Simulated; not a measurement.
Starting structure for the (210) surface of bcc Nb in its 1x1 cell, outermost plane spacing 0.74 Å in the ideal cut.

```yaml
crystal:
  lattice:
    - [3.31090, 0.00000, 0.00000]
    - [0.00000, 7.40339, 0.00000]
    - [0.00000, 0.00000, 26.50000]
  atoms:
    - { symbol: Nb, position: [0.50000, 0.30000, 0.30444] }
    - { symbol: Nb, position: [0.00000, 0.60000, 0.33238] }
    - { symbol: Nb, position: [0.50000, 0.90000, 0.36031] }
    - { symbol: Nb, position: [0.00000, 0.20000, 0.38825] }
    - { symbol: Nb, position: [0.50000, 0.50000, 0.41619] }
    - { symbol: Nb, position: [0.00000, 0.80000, 0.44413] }
    - { symbol: Nb, position: [0.50000, 0.10000, 0.47206] }
    - { symbol: Nb, position: [0.00000, 0.40000, 0.50000] }
    - { symbol: Nb, position: [0.50000, 0.70000, 0.52794] }
    - { symbol: Nb, position: [0.00000, 0.00000, 0.55587] }
    - { symbol: Nb, position: [0.50000, 0.30000, 0.58381] }
    - { symbol: Nb, position: [0.00000, 0.60000, 0.61175] }
    - { symbol: Nb, position: [0.50000, 0.90000, 0.63969] }
    - { symbol: Nb, position: [0.00000, 0.20000, 0.66762] }
    - { symbol: Nb, position: [0.50000, 0.50000, 0.69556] }
```

Level of theory: PBE (plane waves to 420 eV, PAW).

Model: 15-atom slab, 10.4 Å thick at the start (thin: gaps and levels are the slab's own), 11x5x1 mesh, Fermi-Dirac 0.1 eV, dipole correction, all atoms relaxed; held to the start's symmetry, so lower structures may exist; no spin, no spin-orbit, no U.

Question: Which atoms move most when this structure relaxes, how far, and what energy is gained?

Answer: the energy falls by 0.59 eV. Moves over a fifth of the largest (Å, atoms counted from 1):

```
atom    Δx     Δy     Δz
----  ----  -----  -----
Nb1   0.00   0.03   0.29
Nb15  0.00  -0.03  -0.29
Nb3   0.00  -0.09  -0.01
Nb13  0.00   0.09   0.01
Nb2   0.00  -0.04   0.04
Nb14  0.00   0.04  -0.04
```

Path of the relaxation:

```tsv
step	E − E_final (eV)	largest force component (eV/Å)
1	0.585	1.685
2	0.074	0.300
3	0.032	0.171
4	0.014	0.296
5	0.000	0.034
6	0.000	0.033
7	0.000	0.015
```
